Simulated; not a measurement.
Starting structure for Cl on the 1x1 (0001) surface of hcp Sc, one in a 1x1 cell, started at the site 'bridge Sc-Sc (span 3.3 Å)'.

```yaml
crystal:
  lattice:
    - [3.31984, 0.00000, 0.00000]
    - [-1.65992, 2.87507, 0.00000]
    - [0.00000, 0.00000, 27.00000]
  atoms:
    - { symbol: Sc, position: [0.66667, 0.33333, 0.35876] }
    - { symbol: Sc, position: [0.33333, 0.66667, 0.45150] }
    - { symbol: Sc, position: [0.66667, 0.33333, 0.54850] }
    - { symbol: Sc, position: [0.33333, 0.66667, 0.64124] }
    - { symbol: Cl, position: [0.33333, 0.16667, 0.72420] }
```

Computed with PBE (plane waves to 420 eV, PAW).

Slab: 5 atoms, 7.6 Å thick at the start under the adsorbate (thin: gaps and levels are the slab's own); k 10x10x1, smearing 0.1 eV, dipole-corrected; 2 atoms held, the rest relaxed; start symmetry kept, larger cells not searched; no spin, no spin-orbit, no U, no dispersion correction. Held atoms (counted from 1): 1, 2.

Question: Which atoms move most when this structure relaxes, how far, and what energy is gained?

Answer: the energy falls by 0.87 eV. At the end it is bonded to 3 Sc. In PBE it is, or lies within 0.03 eV of, the lowest of the starts that converged. Moves over a fifth of the largest (Å, atoms counted from 1):

```json
[
 {"atom": "Cl5", "Δx": "-0.83", "Δy": "-0.48", "Δz": "-0.44"}
]
```

Path of the relaxation:

| step | E − E_final (eV) | largest force component (eV/Å) |
|---|---|---|
| 1 | 0.869 | 2.615 |
| 2 | 0.312 | 0.260 |
| 3 | 0.286 | 0.106 |
| 4 | 0.224 | 0.289 |
| 6 | 0.026 | 0.152 |
| 7 | 0.005 | 0.058 |
| 8 | 0.001 | 0.008 |
| 9 | 0.000 | 0.003 |
